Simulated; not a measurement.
The parent structure is Pt in the fcc (Cu type) structure (space group Fm-3m, No. 225; a = 3.9418 Å; relaxed with 0.1 eV smearing). Axes: x, y, z lie along the cube axes.

All numbers come from plane-wave PAW DFT at the r2SCAN level (unnamed code 500 eV), without spin-orbit coupling.

Base values:

* **Shortest interatomic distance**: 2.787 Å

It is then changed as follows: uniaxial strain ε_zz = −2.50 %, all other strain components held at zero, atoms relaxed at fixed cell.

### Question
What does the calculation give for the stress after the change?

### Answer
The stress (xx, yy, zz, yz, xz, xy; compression positive) comes out as (6.6, 6.6, 9.0, 0.0, 0.0, 0.0) GPa.

### Question
Estimate the effect on the energy relative to the base.

### Answer
The energy increases by 10 meV/atom.

Whether these cells are dynamically stable was not tested. All final runs are without spin polarisation.
